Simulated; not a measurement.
**TiC: thickness series**

The reference is TiC in the rock salt structure (space group Fm-3m, No. 225).

```
TiC
1.0
    0.00000     2.16652     2.16652
    2.16652     0.00000     2.16652
    2.16652     2.16652     0.00000
C Ti
1 1
Direct
  0.00000   0.00000   0.00000
  0.50000   0.50000   0.50000
```

Cartesian axes are those of the cell as printed.

Free-standing slabs (2 atom(s) a layer) normal to the z axis with 15 Å of vacuum; in-plane cell held at bulk.

All numbers come from PBE (plane waves to 420 eV, PAW, no spin-orbit coupling).

Notes on the quantities. excess energy per area of both faces: slab less bulk energy over the cell's area: twice a surface energy; uncertain by up to 0.2 J/m²; layer's space group: with vacuum.

```json
[
 {"case": "base", "thickness between the outermost nuclei": "–", "excess energy per area of both faces": "–", "layer's space group": "–", "shortest interatomic distance": "2.167 Å"},
 {"case": "1 layer", "thickness between the outermost nuclei": "–", "excess energy per area of both faces": "–", "layer's space group": "P4/mmm (No. 123)", "shortest interatomic distance": "2.167 Å"},
 {"case": "2 layers", "thickness between the outermost nuclei": "2.16 Å", "excess energy per area of both faces": "3.5 J/m²", "layer's space group": "P4/nmm (No. 129)", "shortest interatomic distance": "…"},
 {"case": "3 layers", "thickness between the outermost nuclei": "4.38 Å", "excess energy per area of both faces": "3.4 J/m²", "layer's space group": "P4/mmm (No. 123)", "shortest interatomic distance": "…"},
 {"case": "4 layers", "thickness between the outermost nuclei": "6.58 Å", "excess energy per area of both faces": "3.3 J/m²", "layer's space group": "P4/nmm (No. 129)", "shortest interatomic distance": "…"},
 {"case": "5 layers", "thickness between the outermost nuclei": "8.74 Å", "excess energy per area of both faces": "3.3 J/m²", "layer's space group": "P4/mmm (No. 123)", "shortest interatomic distance": "2.081 Å"},
 {"case": "6 layers", "thickness between the outermost nuclei": "10.91 Å", "excess energy per area of both faces": "…", "layer's space group": "P4/nmm (No. 129)", "shortest interatomic distance": "2.077 Å"},
 {"case": "7 layers", "thickness between the outermost nuclei": "13.08 Å", "excess energy per area of both faces": "3.3 J/m²", "layer's space group": "P4/mmm (No. 123)", "shortest interatomic distance": "2.077 Å"}
]
```

Q: What belongs in the blanks?

A: 
- 2 layers, shortest interatomic distance: 2.096 Å
- 3 layers, shortest interatomic distance: 2.088 Å
- 4 layers, shortest interatomic distance: 2.085 Å
- 6 layers, excess energy per area of both faces: 3.2 J/m²

The excess energy carries the mismatch between the slab's and the bulk's meshes. Stability against distortions was not tested. All final runs are without spin polarisation.

The program is a quantum-chemistry and plane-wave code.
